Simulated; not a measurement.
**Element substitutions in NiO**

Take NiO in the rock salt structure (space group Fm-3m, No. 225; ferromagnetic) as the base.

Space group Fm-3m (No. 225); a = 4.217 Å, b = 4.217 Å, c = 4.217 Å, α = 90.00°, β = 90.00°, γ = 90.00°

| atom | site | symmetry | x | y | z |
|---|---|---|---|---|---|
| O | 4a | m-3m | 0.0000 | 0.0000 | 0.0000 |
| Ni | 4b | m-3m | 0.5000 | 0.5000 | 0.5000 |
(The calculation used a cell of 2 atoms; values per cell refer to that cell.)

Each row replaces one element on all its sites; cell and atoms are relaxed.

Computed with plane-wave PAW DFT at the PBE level (unnamed code 420 eV), no SOC, earlier PAW set.

Candidates:
(a) Ni → Fe
(b) Ni → H
(c) O → C

Base values:

The largest site moment is 1.46 μB.

Order them by largest site moment, lowest first.

(c) O → C (0.00 μB), (b) Ni → H (0.91 μB), (a) Ni → Fe (3.45 μB)

No phonon test of stability was made. As relaxed here, HO and NiC are hypothetical phases, not in the database extracts checked. Seeded moments were not kept for O → C. No Hubbard U is applied and the magnetic state is the run's own (FeO ferromagnetic; NiO ferromagnetic); other magnetic orders, which need larger cells, were not tried and can change the gap. Spin-polarised in the final run: FeO, base and HO; the other runs are not. In its common phase, real FeO is an antiferromagnetic insulator at low temperature. In its common phase, real NiO is an antiferromagnetic insulator at low temperature.
